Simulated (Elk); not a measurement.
Converging the basis cutoff: Zr (P-3m1, 2 atoms in the cell)

```
Zr
1.0
    1.62308    -2.81125     0.00000
    1.62308     2.81125     0.00000
    0.00000     0.00000     5.17575
Zr
2
Direct
  0.33333   0.66667   0.25966
  0.66667   0.33333   0.75000
```

Level of theory: PBE, all-electron FP-LAPW, Elk's shipped species files, APW+lo basis with extra local orbitals (Elk).

Base settings: xctype = 20; rgkmax = 7.5; swidth = 0.00367493 Ha; ngridk = 4 4 3; tforce = true; gmaxvr = 18 1/bohr; lmaxapw = 10; lmaxo = 8; nxlo = 2; lorbcnd = true.

The second cell is the first with its lattice scaled by 0.98.

The mesh stays at the base's, so the ladder's end is converged at best in this setting alone.

Only quantities that move along the ladder and can be compared are tabulated.

The starting cell has typed, rounded lattice constants, without a prior relaxation at this level. Its lattice was rescaled by up to half a per cent. One atom was moved a little off its site on purpose. Values depend on the basis (sphere radii, cutoffs, local orbitals), which need not be converged. Without a gap this mesh is coarse (it stands for a supercell whose shortest vector is 13 Å).

```tsv
rgkmax	free energy less the last step's (meV/atom)	energy of the compressed cell less the first (meV/atom)
4.44	3363.16	68.71
4.74	2606.72	-44.31
5.03	1950.73	-144.61
5.3	1403.52	-59.80
5.56	1007.17	2.93
5.81	686.24	44.35
6.27	341.53	33.70
6.71	167.31	28.04
7.12	86.44	28.52
7.5	47.25	32.62
7.87	25.56	27.64
8.22	14.12	27.72
8.71	5.42	28.65
9.19	1.60	28.58
9.92	0.00	28.52
```

Coarsest rgkmax that holds the energy of the compressed cell less the first within 1 meV/atom of the last step, with all finer ones: 7.87; the step before is off by 4.1 meV/atom.

Coarsest rgkmax that holds the free energy within 5 meV/atom of the last step, with all finer ones: 9.19; the step before is off by 5.4 meV/atom.

Two neighbours can agree and both be off: 7.87 and 8.22 differ by 0.07 meV/atom in the energy of the compressed cell less the first, yet lie about 0.81 meV/atom from the last step.
